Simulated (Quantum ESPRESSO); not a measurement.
**Worked example: self-consistent single point of La₅Pb₃ (P6_3/mcm, 16 atoms in the cell) in Quantum ESPRESSO**

Method: LDA (PZ), GBRV 1.5 ultrasoft (LDA) pseudopotentials (plane waves; Quantum ESPRESSO 7.5).

Input as run:

```fortran
&CONTROL
 calculation = 'scf',
 prefix = 'run',
 outdir = './tmp/',
 pseudo_dir = './',
 tprnfor = .true.,
 tstress = .true.,
/
&SYSTEM
 ibrav = 4,
 celldm(1) = 18.1221711155,
 celldm(3) = 0.744553613515,
 nat = 16,
 ntyp = 2,
 ecutwfc = 40,
 ecutrho = 200,
 occupations = 'smearing',
 smearing = 'methfessel-paxton',
 degauss = 0.0073499,
/
&ELECTRONS
 conv_thr = 1.0d-10,
 mixing_beta = 0.5,
/
ATOMIC_SPECIES
La   138.9055  la_lda_v1.uspp.F.UPF
Pb   207.2000  pb_lda_v1.uspp.F.UPF
ATOMIC_POSITIONS {crystal}
La    0.6666666667    0.3333333333    0.5000000000
La    0.3333333333    0.6666666667    0.5000000000
La    0.3333333333    0.6666666667    0.0000000000
La    0.6666666667    0.3333333333    0.0000000000
La    0.7563700000    0.7563700000    0.2500000000
La    0.2436300000    0.2436300000    0.7500000000
La    0.0000000000    0.7563700000    0.7500000000
La    0.0000000000    0.2436300000    0.2500000000
La    0.2436300000    0.0000000000    0.2500000000
La    0.7563700000    0.0000000000    0.7500000000
Pb    0.3928400000    0.3928400000    0.2500000000
Pb    0.6071600000    0.6071600000    0.7500000000
Pb    0.0000000000    0.3928400000    0.7500000000
Pb    0.0000000000    0.6071600000    0.2500000000
Pb    0.6071600000    0.0000000000    0.2500000000
Pb    0.3928400000    0.0000000000    0.7500000000
K_POINTS {automatic}
2 2 3  0 0 0
```

Output (repeated stretches shortened):

```
     G-vector sticks info
     --------------------
     sticks:   dense  smooth     PW     G-vecs:    dense   smooth      PW
     Sum        4507    3631    967               183199   131365   18443

     bravais-lattice index     =            4
     lattice parameter (alat)  =      18.1222  a.u.
     unit-cell volume          =    3837.5786 (a.u.)^3
     number of atoms/cell      =           16
     number of atomic types    =            2
     number of electrons       =       194.00
     number of Kohn-Sham states=          116
     kinetic-energy cutoff     =      40.0000  Ry
     charge density cutoff     =     200.0000  Ry
     scf convergence threshold =      1.0E-10
     mixing beta               =       0.5000
     number of iterations used =            8  plain     mixing
     Exchange-correlation= SLA  PZ   NOGX NOGC
                           (   1   1   0   0   0   0   0)

     crystal axes: (cart. coord. in units of alat)
               a(1) = (   1.000000   0.000000   0.000000 )
               a(2) = (  -0.500000   0.866025   0.000000 )
               a(3) = (   0.000000   0.000000   0.744554 )

     reciprocal axes: (cart. coord. in units 2 pi/alat)
               b(1) = (  1.000000  0.577350 -0.000000 )
               b(2) = (  0.000000  1.154701  0.000000 )
               b(3) = (  0.000000 -0.000000  1.343087 )

     ./la_lda_v1.uspp.F.UPF
     Pseudo is Ultrasoft + core correction, Zval = 11.0
     Using radial grid of  995 points,  8 beta functions with:
     Q(r) pseudized with  8 coefficients,  rinner =    1.700   1.700   1.700
                                                       1.700   1.700   1.700
                                                       1.700

     ./pb_lda_v1.uspp.F.UPF
     Pseudo is Ultrasoft + core correction, Zval = 14.0
     Using radial grid of  899 points,  6 beta functions with:
     Q(r) pseudized with  6 coefficients,  rinner =    1.000   1.000   1.000
   [... lines left out ...]
        11        Pb     tau(  11) = (   0.1964200   0.3402094   0.1861384  )
        12        Pb     tau(  12) = (   0.3035800   0.5258160   0.5584152  )
        13        Pb     tau(  13) = (  -0.1964200   0.3402094   0.5584152  )
        14        Pb     tau(  14) = (  -0.3035800   0.5258160   0.1861384  )
        15        Pb     tau(  15) = (   0.6071600   0.0000000   0.1861384  )
        16        Pb     tau(  16) = (   0.3928400   0.0000000   0.5584152  )

     number of k points=     4  Methfessel-Paxton smearing, width (Ry)=  0.0073
                       cart. coord. in units 2pi/alat
        k(    1) = (   0.0000000   0.0000000   0.0000000), wk =   0.1666667
        k(    2) = (   0.0000000   0.0000000   0.4476955), wk =   0.3333333
        k(    3) = (   0.0000000  -0.5773503   0.0000000), wk =   0.5000000
        k(    4) = (   0.0000000  -0.5773503   0.4476955), wk =   1.0000000

     Dense  grid:   183199 G-vectors     FFT dimensions: (  81,  81,  64)

     Smooth grid:   131365 G-vectors     FFT dimensions: (  75,  75,  60)

     Initial potential from superposition of free atoms

     starting charge     193.7027, renormalised to     194.0000

     negative rho (up, down):  9.251E-01 0.000E+00
     Self-consistent Calculation

     iteration #  1     ecut=    40.00 Ry     beta= 0.50
     Davidson diagonalization with overlap
     ethr =  1.00E-02,  avg # of iterations =  2.0

     Threshold (ethr) on eigenvalues was too large:
     Diagonalizing with lowered threshold

     Davidson diagonalization with overlap
     ethr =  3.69E-04,  avg # of iterations =  2.0

     negative rho (up, down):  8.395E-01 0.000E+00

     total energy              =   -2006.56737215 Ry
     estimated scf accuracy    <       0.73886450 Ry

     iteration #  2     ecut=    40.00 Ry     beta= 0.50
     Davidson diagonalization with overlap
     ethr =  3.81E-04,  avg # of iterations = 11.5

     negative rho (up, down):  8.022E-01 0.000E+00

     total energy              =   -2006.22231886 Ry
     estimated scf accuracy    <       8.08427955 Ry

     iteration #  3     ecut=    40.00 Ry     beta= 0.50
     Davidson diagonalization with overlap
     ethr =  3.81E-04,  avg # of iterations =  9.0

     negative rho (up, down):  8.008E-01 0.000E+00

     total energy              =   -2006.91161510 Ry
     estimated scf accuracy    <       0.09466623 Ry

   [... 11 blocks of this kind left out ...]

     iteration # 15     ecut=    40.00 Ry     beta= 0.50
     Davidson diagonalization with overlap
     c_bands:  1 eigenvalues not converged
     ethr =  1.82E-13,  avg # of iterations = 19.0

     negative rho (up, down):  7.620E-01 0.000E+00

     total energy              =   -2006.92793581 Ry
     estimated scf accuracy    <          3.1E-10 Ry

     iteration # 16     ecut=    40.00 Ry     beta= 0.50
     Davidson diagonalization with overlap
     ethr =  1.60E-13,  avg # of iterations =  4.5

     negative rho (up, down):  7.620E-01 0.000E+00
     End of self-consistent calculation

          k = 0.0000 0.0000 0.0000 ( 16431 PWs)   bands (ev):

   -22.7449 -22.7152 -22.7151 -22.7151 -22.7025 -22.7025 -22.5732 -22.5702
   -22.4632 -22.4630  -6.8400  -6.7789  -6.6082  -6.6082  -6.5397  -6.5397
    -6.4722  -6.4688  -6.4405  -6.4151  -6.4151  -6.3965  -6.3965  -6.3777
    -6.3423  -6.2830  -6.2830  -6.2759  -6.2759  -6.1748  -6.1748  -6.1684
    -6.1684  -6.1511  -6.0744  -6.0744  -6.0649  -6.0649  -5.8234  -5.6751
    -5.5742  -5.5661  -5.5622  -5.5622  -5.5583  -5.5583  -5.5583  -5.5466
    -5.5398  -5.5398  -5.5379  -5.4967  -5.4967  -5.4832  -5.4832  -5.4804
    -5.4804  -5.4765  -5.4643  -5.4643  -5.4612  -5.4470  -5.4470  -5.4241
    -5.4241  -5.4228  -5.3961  -5.3961  -5.3683  -5.3565   1.7277   2.4409
     2.4409   2.6804   2.6804   2.6950   7.7746   8.0106   8.2577   8.2577
     8.4973   8.4973   8.6491   8.8761   8.8761   9.2319   9.2319   9.6494
     9.7028   9.8622   9.8622   9.8697   9.8697  10.1087  10.2944  10.2944
    10.3002  10.3348  10.3514  10.6660  10.6660  10.6892  10.9296  11.0304
    11.3723  11.3723  11.4276  11.4276  11.6109  11.6110  11.6982  11.7801
    11.7802  11.8498  11.8501  11.8833

          k = 0.0000 0.0000 0.4477 ( 16407 PWs)   bands (ev):

   -22.7372 -22.7224 -22.7119 -22.7119 -22.7056 -22.7056 -22.5461 -22.5441
   -22.4910 -22.4906  -6.6231  -6.6231  -6.6209  -6.5843  -6.5843  -6.5420
    -6.4749  -6.4198  -6.4087  -6.3709  -6.3709  -6.3603  -6.3508  -6.3508
    -6.3411  -6.2916  -6.2916  -6.2706  -6.2706  -6.2277  -6.1870  -6.1870
    -6.1210  -6.1210  -6.1172  -6.1172  -6.0804  -6.0804  -6.0336  -5.9860
    -5.5669  -5.5631  -5.5620  -5.5573  -5.5573  -5.5555  -5.5555  -5.5303
    -5.5303  -5.5287  -5.5198  -5.5175  -5.5175  -5.5160  -5.5160  -5.5070
    -5.4965  -5.4965  -5.4849  -5.4653  -5.4403  -5.4403  -5.4363  -5.4363
    -5.4167  -5.4167  -5.3930  -5.3930  -5.3663  -5.3626   1.9741   2.4549
     2.5236   2.5236   2.6484   2.6484   8.1896   8.1896   8.3078   8.3763
     8.5243   8.5243   8.9699   9.0275   9.0275   9.1005   9.1005   9.2526
     9.3526   9.5720   9.5720   9.7337   9.7431   9.7431   9.9357  10.2560
   [... lines left out ...]
     the Fermi energy is    10.4832 ev
!    total energy              =   -2006.92793581 Ry
   [... lines left out ...]
     atom    5 type  1   force =    -0.00062361   -0.00108012   -0.00000000
     atom    6 type  1   force =     0.00062361    0.00108012   -0.00000000
     atom    7 type  1   force =     0.00062361   -0.00108012    0.00000000
     atom    8 type  1   force =    -0.00062361    0.00108012    0.00000000
     atom    9 type  1   force =     0.00124721    0.00000000    0.00000000
     atom   10 type  1   force =    -0.00124721   -0.00000000   -0.00000000
     atom   11 type  2   force =    -0.00064393   -0.00111531    0.00000000
     atom   12 type  2   force =     0.00064393    0.00111531    0.00000000
     atom   13 type  2   force =     0.00064393   -0.00111531    0.00000000
     atom   14 type  2   force =    -0.00064393    0.00111531    0.00000000
     atom   15 type  2   force =     0.00128785   -0.00000000   -0.00000000
     atom   16 type  2   force =    -0.00128785    0.00000000   -0.00000000

     Total force =     0.004391     Total SCF correction =     0.000022

     negative rho (up, down):  7.620E-01 0.000E+00
          total   stress  (Ry/bohr**3)                   (kbar)     P=      -35.45
  -0.00023842   0.00000000   0.00000000          -35.07        0.00        0.00
   0.00000000  -0.00023842   0.00000000            0.00      -35.07        0.00
   0.00000000   0.00000000  -0.00024614            0.00        0.00      -36.21

   JOB DONE.
```

The run converged in 16 iterations.

The starting cell comes from a database of computed structures (which also holds hypothetical and non-ambient phases and stackings), without a prior relaxation at this level. Spin-orbit coupling is off. With a pressure of about -4 GPa the cell is away from its equilibrium volume at this level.

Cost on one core of a shared machine: roughly 20 min.
